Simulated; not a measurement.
# A computed series for hypothetical cubic perovskite RbGeF3: element substitutions

Start from RbGeF₃ in the cubic perovskite structure (space group Pm-3m, No. 221; a hypothetical phase, not in the database extracts checked).

```yaml
crystal:
  lattice:
    - [4.49084, 0.00000, 0.00000]
    - [0.00000, 4.49084, 0.00000]
    - [0.00000, 0.00000, 4.49084]
  atoms:
    - { symbol: Rb, position: [0.00000, 0.00000, 0.00000] }
    - { symbol: Ge, position: [0.50000, 0.50000, 0.50000] }
    - { symbol: F, position: [0.00000, 0.50000, 0.50000] }
    - { symbol: F, position: [0.50000, 0.50000, 0.00000] }
    - { symbol: F, position: [0.50000, 0.00000, 0.50000] }
```

Each row replaces one element on all its sites; cell and atoms are relaxed.

All numbers come from PBE, no spin-orbit coupling.

| case | band gap | electron mass | lattice parameter a |
|---|---|---|---|
| base | 2.02 eV | 0.18, 1.2, 1.2 mₑ (at R) | 4.491 Å |
| Rb → Na | 1.57 eV | 0.91 mₑ (at Γ) | 4.401 Å |
| Ge → Si | 0.95 eV | 0.12, 1.1, 1.1 mₑ (at R) | 4.393 Å |
| Rb → Cs | 2.05 eV | 0.18, 0.90, 0.90 mₑ (at R) | 4.562 Å |

Effective masses come from finite differences of ±0.01 Å⁻¹. At R the conduction-band edge is threefold degenerate without spin-orbit coupling, so the three masses given there are not the mass tensor of a single, separate band. No phonon test of stability was made. As relaxed here, NaGeF3, RbSiF3 and CsGeF3 are hypothetical phases, not in the database extracts checked. Many cubic perovskites are stable only at high temperature; tilts and polar distortions were not tested.
